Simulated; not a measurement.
## TiC, alloy series

Start from TiC in the rock salt structure (space group Fm-3m, No. 225).

```xyz
2
Lattice="0.0000 2.1665 2.1665 2.1665 0.0000 2.1665 2.1665 2.1665 0.0000" Properties=species:S:1:pos:R:3 pbc="T T T"
C      0.0000     0.0000     0.0000
Ti     2.1665     2.1665     2.1665
```

The other end (x = 1) is TiGe in the rock salt structure (space group Fm-3m, No. 225; a hypothetical phase, not in the database extracts checked): 17.51 Å³/atom, gap zero; this end may not be an ambient phase.

Ge replaces a fraction x of C; each row is one arrangement (x, atoms in the cell, starting space group or random), fully relaxed.

Method: PBE (plane waves to 420 eV, PAW, without spin-orbit coupling).

Notes on the quantities. mixing energy: to 0.01 eV only: unlike meshes or grids; against an end that may be hypothetical.

```json
[
 {"change": "base", "mixing energy": "–", "shortest interatomic distance": "2.167 Å", "density": "4.89 g/cm³"},
 {"change": "x(Ge) = 0.333, 6 atoms, P-3m1", "mixing energy": "-0.10 eV/atom", "shortest interatomic distance": "2.088 Å", "density": "5.33 g/cm³"},
 {"change": "x(Ge) = 0.5, 8 atoms, P4/nmm", "mixing energy": "+0.18 eV/atom", "shortest interatomic distance": "2.017 Å", "density": "5.47 g/cm³"},
 {"change": "x(Ge) = 0.5, 4 atoms, R-3m", "mixing energy": "-0.10 eV/atom", "shortest interatomic distance": "2.124 Å", "density": "5.51 g/cm³"},
 {"change": "x(Ge) = 0.75, 8 atoms, C2/m", "mixing energy": "-0.02 eV/atom", "shortest interatomic distance": "2.090 Å", "density": "5.87 g/cm³"}
]
```

These are small ordered cells, not random alloys; other orderings at the same x differ. Whether these cells are dynamically stable was not tested. The final runs are not spin-polarised. Under x(Ge) = 0.333, 6 atoms, P-3m1, x(Ge) = 0.5, 4 atoms, R-3m and x(Ge) = 0.75, 8 atoms, C2/m the cell changed shape so far that it is another structure.

The program is an electronic-structure code.
